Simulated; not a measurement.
Start from KTaO3 in the cubic perovskite structure (space group Pm-3m, No. 221).

```
CELL_PARAMETERS angstrom
      3.95200     0.00000     0.00000
      0.00000     3.95200     0.00000
      0.00000     0.00000     3.95200
ATOMIC_POSITIONS crystal
  K  0.00000 0.00000 0.00000
  Ta 0.50000 0.50000 0.50000
  O  0.50000 0.00000 0.50000
  O  0.00000 0.50000 0.50000
  O  0.50000 0.50000 0.00000
```

Cartesian axes are those of the cell as printed.

Computed with plane-wave PAW DFT at the LDA level (unnamed code 420 eV), spin-orbit coupling left out.

Before the change:

The band gap comes out as 2.13 eV.

It is then changed as follows: tensile biaxial strain of 1.20 % in the plane normal to [001], as in epitaxy on a mismatched substrate; the out-of-plane cell vector relaxes, while symmetry (P4/mmm) holds the atoms at their fractional positions, so that no polar distortion or octahedral tilt can set in.

Problem. What happens to the out-of-plane strain?

Solution. The out-of-plane strain comes out as -0.39 %.

Problem. What happens to the in-plane stress?

Solution. The mean in-plane stress (compression positive) comes out as -6.1 GPa.

Problem. What happens to the band gap?

Solution. The band gap drops by 0.07 eV, from 2.13 eV to 2.06 eV.

Problem. What happens to the energy relative to the base?

Solution. The energy goes up by 5.8 meV/atom.

With Ta present, leaving out spin-orbit coupling can change the band edges. No phonon test of stability was made.
